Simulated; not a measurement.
C interstitial started as a split pair with N in metastable zinc-blende GaN (start: split with N; 64-site cell, 2×2×2 shifted sampling). All values below come from PBE, PAW (plane waves to 420 eV). Total energies of the localised charge states, counted from that of charge +2, and their image corrections (point charge with alignment); the host's valence-band maximum lies at 9.238 eV on the cells' energy zero and its gap is 1.54 eV.

```json
[
 {"charge": "+2", "moment (μB)": "not spin-polarised", "E − E(first) (eV)": "0.000", "correction (eV)": "0.955"},
 {"charge": "+1", "moment (μB)": "1.0", "E − E(first) (eV)": "10.815", "correction (eV)": "0.307"}
]
```

**Question.** Derive the transition levels above the valence-band maximum and say which of them are thermodynamic.

**Answer.** A level is the Fermi energy at which two charges have equal formation energy: ε(q/q′) = [E(q′) + corr(q′) − E(q) − corr(q)] / (q − q′) − E_VBM.
ε(+2/+1) = [(10.815 + 0.307) − (0.000 + 0.955)] / 1 − 9.238 = 0.93 eV
Thermodynamic levels at least 0.1 eV inside the gap: (+2/+1) at 0.93 eV. They hold to tenths of an eV in this cell. Only the charges listed were compared. The (+1/0) level falls above PBE's conduction-band edge. As PBE makes the gap too small, this doesn't show that the level is shallow or absent in the real crystal. Charge −1 has its level within 0.1 eV of a band edge or past it. The geometries come from one start. Flagged in the runs: a strain field that reaches the edge of the cell.
